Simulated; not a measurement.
The reference is PtAs₂ (space group Pa-3, No. 205; a = 5.9805 Å). Axes: x, y, z lie along the cube axes.

Computed with PBEsol, PAW, 420 eV (no spin-orbit coupling).

Strains are applied to the cell and any free atomic positions relax; under biaxial strain the out-of-plane vector relaxes too.

One change was made to it. Results:

The band gap grows by 0.01 eV (0.27 eV → 0.28 eV); the energy is nearly the same.

**Question.** Name the change that was made.
A. biaxial strain −1.14 %, plane normal [111], relaxed out of plane
B. uniaxial strain ε_zz = −0.14 %
C. biaxial strain +1.46 %, plane normal [111], relaxed out of plane
D. uniaxial strain ε_yy = −5.27 %

**Answer.** B, uniaxial strain ε_zz = −0.14 %. For comparison, the energy relative to the base in the other runs: uniaxial strain ε_yy = −5.27 % gives +56 meV/atom; biaxial strain −1.14 %, plane normal [111], relaxed out of plane gives +4.1 meV/atom; biaxial strain +1.46 %, plane normal [111], relaxed out of plane gives +6.1 meV/atom.

With Pt present, leaving out spin-orbit coupling can change the band edges. Whether these cells are dynamically stable was not tested. The final runs are not spin-polarised. A zero or small gap of PtAs2 can be the functional's error rather than a property of the material.
